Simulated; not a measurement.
System: SnTe (model structure, within 0.1 Å of P6₃/mmc, No. 194, 4 atoms in the cell). Method: PBE+SOC (plane waves, PAW).

Run with plane-wave cutoff 520 eV, 6×6×6 k mesh, Fermi–Dirac smearing 0.01 eV, PAW data made under PBE.

Cell (relaxed with PBEsol):

```cif
data_Sn2Te2
_chemical_formula_sum 'Sn2 Te2'
_space_group_name_H-M_alt 'P 1'
_space_group_IT_number 1
_cell_length_a 5.32739
_cell_length_b 5.32739
_cell_length_c 6.34846
_cell_angle_alpha 90.000
_cell_angle_beta 90.000
_cell_angle_gamma 120.000
loop_
_space_group_symop_operation_xyz
  'x, y, z'
loop_
_atom_site_label
_atom_site_type_symbol
_atom_site_fract_x
_atom_site_fract_y
_atom_site_fract_z
_atom_site_occupancy
Sn1 Sn 0.66667 0.33333 0.06256 1
Sn2 Sn 0.33333 0.66667 0.56256 1
Te1 Te 0.66667 0.33333 0.56264 1
Te2 Te 0.33333 0.66667 0.06264 1
```

Predict the band gap, smallest direct gap on the k points sampled and Γ–Γ gap.


* **band gap**: 0.07 eV (indirect)
* **smallest direct gap on the k points sampled**: 0.11 eV
* **Γ–Γ gap**: 2.20 eV

Note: cell and atoms aren't relaxed at this level (pressure 2.0 GPa).

The computed numbers hold no vibrational or temperature effects.

A model structure was made by putting elements into a prototype or built by hand; it is no filed structure, need not be a known phase, and can be a saddle point held by its symmetry.

The program is a quantum-chemistry and plane-wave code.
